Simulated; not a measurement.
We look at the energy change from cell B to cell A (1 Cl replaced by F, in a slab cell with alternating Ti4O8 and Sr4O4 planes). Reaction: cell B + 1/2 F2 (gas) → cell A + 1/2 Cl2 (gas). Negative: the products are lower in energy.

Cell A: a slab of SrTiO3 (cubic perovskite, Pm-3m) cut along (100), 41 atoms, square cell of 7.87 Å (62.0 Å²), symmetry P1 within 0.02 Å, 7.7 Å thick under 17 Å of vacuum, in-plane vectors held at the crystal's; planes from bottom to top: Ti4O8 | Sr4O4 | Ti4O8 | Sr4O4 | F, its two faces unlike (dipole correction applied); added, foreign or displaced atoms, above the top plane: F bound to 2 Sr at 2.36–2.37 Å; spin state with PBE: net moment 0.8 μB a cell, k-point mesh 3×3×1.
```xyz
41
Lattice="7.8728 0.0000 0.0000 0.0000 7.8728 0.0000 0.0000 0.0000 24.4707" Properties=species:S:1:pos:R:3 pbc="T T T"
Sr     0.0161     0.1260     9.9690
Ti     2.0055     2.0707     8.1430
O     -0.0448     1.9967     8.0107
O      1.9852     1.9782     9.9515
O      1.9111     0.0389     7.9486
Sr     0.0235    -0.2513    14.0026
Ti     1.9528     1.9825    12.1611
O     -0.0079     2.2710    11.9310
O      1.9311     2.1330    13.9931
O      1.7568     0.0908    12.0630
Sr     0.0199     4.0011     9.9616
Ti     1.9686     6.0153     8.1456
O     -0.0419     5.9574     7.8025
O      1.7334     6.0227     9.9450
O      1.9015     3.9807     8.0403
Sr     0.0270     4.0067    14.0359
Ti     2.0308     5.9017    12.0569
O     -0.0125     5.7862    12.2071
O      2.3040     5.9433    13.8569
O      2.1586     4.0146    11.8951
Sr     3.9614     0.1126     9.8745
Ti     5.9375     2.0730     8.1415
O      3.8890     2.0154     7.9629
O      5.8603     1.9772     9.9467
O      5.8663     0.0352     7.9415
Sr     3.9557    -0.0301    13.7125
Ti     5.9723     1.9927    12.1608
O      3.9223     1.8739    12.0441
O      5.9386     2.1444    13.9901
O      6.0913     0.0932    12.0637
Sr     3.9523     3.9983     9.9115
Ti     5.9817     6.0145     8.1300
O      3.8764     5.9557     8.1398
O      6.1078     6.0262     9.9409
O      5.8822     3.9838     8.0370
Sr     3.9498     3.9383    13.7874
Ti     5.8986     5.8935    12.0635
O      3.9240     6.1943    11.6655
O      5.5655     5.9329    13.8508
O      5.6900     4.0128    11.8840
F      0.0010    -2.0369    15.5492
```

Cell B: a slab of SrTiO3 (cubic perovskite, Pm-3m) cut along (100), 41 atoms, square cell of 7.87 Å (62.0 Å²), symmetry P1 within 0.02 Å, 8.4 Å thick under 17 Å of vacuum, in-plane vectors held at the crystal's; planes from bottom to top: Ti4O8 | Sr4O4 | Ti4O8 | Sr4O4 | Cl, its two faces unlike (dipole correction applied); added, foreign or displaced atoms, above the top plane: Cl bound to 2 Sr at 2.90–2.92 Å; spin state with PBE: net moment 0.8 μB a cell, k-point mesh 3×3×1.
```xyz
41
Lattice="7.8728 0.0000 0.0000 0.0000 7.8728 0.0000 0.0000 0.0000 24.9289" Properties=species:S:1:pos:R:3 pbc="T T T"
Sr     0.0186     0.1190     9.9547
Ti     2.0117     2.0679     8.1379
O     -0.0474     1.9924     8.0257
O      2.0063     1.9869     9.9486
O      1.9094     0.0348     7.9581
Sr     0.0383    -0.0910    13.9485
Ti     1.9728     1.9880    12.1379
O     -0.0123     2.2433    11.9054
O      1.8870     2.0926    13.9732
O      1.7631     0.0820    12.0306
Sr     0.0189     3.9995     9.9495
Ti     1.9676     6.0070     8.1408
O     -0.0438     5.9522     7.8022
O      1.7343     5.9991     9.9381
O      1.9029     3.9739     8.0251
Sr     0.0355     3.9824    14.0052
Ti     2.0330     5.9124    12.0641
O     -0.0145     5.7936    12.2136
O      2.2912     5.9411    13.8598
O      2.1450     4.0042    11.9123
Sr     3.9596     0.1010     9.8764
Ti     5.9316     2.0681     8.1400
O      3.8881     2.0071     7.9444
O      5.8358     1.9727     9.9449
O      5.8657     0.0311     7.9430
Sr     3.9657    -0.0413    13.7473
Ti     5.9679     2.0012    12.1397
O      3.9200     1.8700    12.0621
O      5.9720     2.1278    13.9717
O      6.0783     0.0838    12.0543
Sr     3.9526     4.0077     9.9121
Ti     5.9795     6.0094     8.1281
O      3.8772     5.9520     8.1380
O      6.1048     6.0157     9.9377
O      5.8781     3.9767     8.0352
Sr     3.9567     3.9464    13.8098
Ti     5.9126     5.9020    12.0727
O      3.9195     6.1798    11.6764
O      5.5712     5.9132    13.8519
O      5.6955     4.0040    11.8846
Cl    -0.0072    -1.9430    16.1751
```

Reference: an isolated Cl2 molecule (singlet) in a box of 11 × 11 × 14 Å.

Reference: an isolated F2 molecule (singlet) in a box of 11 × 11 × 13 Å.

Computed with an electronic-structure code (plane waves, PAW), the program's default PAW set, cutoff 420 eV, 500 eV for r2SCAN. The structures are at rest with PBE, within the held lattices; other levels are single points on them. Neutral cells; Fermi-Dirac smearing of at most 0.05 eV in the solids, energies taken to zero width. The lattices are those relaxed with PBE, so at other levels the solids can be strained, which adds to the spread. Larger cells are relaxed from a start prepared with the learned potential CHGNet, on a coarser mesh till forces fall under 0.03 eV/Å, which some starts already meet. A dispersion term (D3(BJ), or D4 for r2SCAN) was computed beside these levels and is taken off wherever the name lacks it. The PAW files were made for PBE and serve at the other functionals too. Space groups of crystals are read within 0.01 Å. Nuclei at rest; no vibrational terms. Cells are local rest points, mostly with their start's symmetry. Spin states are those reached from the starting moments, not proven ground states. Values are for these cell sizes. The state moves with the level: A has a net moment of 1.0 μB with r2SCAN and 0.8 μB with PBE; B has a net moment of 1.0 μB with r2SCAN and 0.8 μB with PBE.

Give the value at the level PBE.

-1.58 eV, for cell B + 1/2 F2 (gas) → cell A + 1/2 Cl2 (gas).

How does the value move with the functional?


```json
[
 {"Level": "r2SCAN", "value (eV)": "-1.51", "less PBE": "0.07"}
]
```

The levels shown span 0.07 eV, from PBE (-1.58) to r2SCAN (-1.51).

The program is a quantum-chemistry and plane-wave code.
